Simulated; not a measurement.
MgTe: pressure series

Consider MgTe in the wurtzite structure (space group P6_3mc, No. 186; a = 4.577 Å, c = 7.456 Å).

Cell and atoms are relaxed at each pressure.

Method: r2SCAN, without spin-orbit coupling.

Task: Only one of these has no band gap. Which?
A. pressure 9 GPa
B. pressure 4.2 GPa
C. pressure 18 GPa
D. pressure 60 GPa
E. pressure 45 GPa

Result: D, pressure 60 GPa. Computed: pressure 9 GPa: 3.58 eV; pressure 18 GPa: 3.33 eV; pressure 4.2 GPa: 3.59 eV; pressure 45 GPa: 0.83 eV; pressure 60 GPa: zero

The mesh was chosen for an insulator and is coarse for the gapless case. From pressure 45 GPa on, the axis ratios lie over 15 % from the base's, so the cell there is far from its starting form. With Te present, leaving out spin-orbit coupling can change the band edges. Load acts through the strain it causes; cell and atoms are relaxed under it. Whether these cells are dynamically stable was not tested. Tetrahedral semiconductors of this kind turn to denser phases somewhere between about 1 and 50 GPa; those were not computed, so compressed cells here can lie past the real transition. The final runs are not spin-polarised. A zero or small gap of MgTe under pressure 60 GPa can be the functional's error rather than a property of the material.
